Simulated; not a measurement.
## AgCl: response to strain

Base system: AgCl in the rock salt structure (space group Fm-3m, No. 225; a = 5.611 Å). Axes: x, y, z lie along the cube axes.

Strains are applied to the cell and any free atomic positions relax; under biaxial strain the out-of-plane vector relaxes too.

Method: PBE, scalar-relativistic without spin-orbit coupling.

```json
[
 {"biaxial strain, plane normal [001], relaxed out of plane (%)": "0", "out-of-plane strain (%)": "0.00"},
 {"biaxial strain, plane normal [001], relaxed out of plane (%)": "0.5", "out-of-plane strain (%)": "-0.69"},
 {"biaxial strain, plane normal [001], relaxed out of plane (%)": "1", "out-of-plane strain (%)": "-1.34"},
 {"biaxial strain, plane normal [001], relaxed out of plane (%)": "1.5", "out-of-plane strain (%)": "-1.97"},
 {"biaxial strain, plane normal [001], relaxed out of plane (%)": "2", "out-of-plane strain (%)": "?"},
 {"biaxial strain, plane normal [001], relaxed out of plane (%)": "2.5", "out-of-plane strain (%)": "-3.13"},
 {"biaxial strain, plane normal [001], relaxed out of plane (%)": "3", "out-of-plane strain (%)": "-3.66"}
]
```

**Question.** Fit ε⊥ = −νε + γε² (strains in %) to the rows shown and predict the withheld row.

**Answer.** Least squares on the printed values gives ν = 1.41 (the biaxial Poisson response) and γ = 0.062 (largest residual 0.00 %); this predicts -2.56 %, and the run gives -2.56 %, in agreement.

Whether these cells are dynamically stable was not tested.
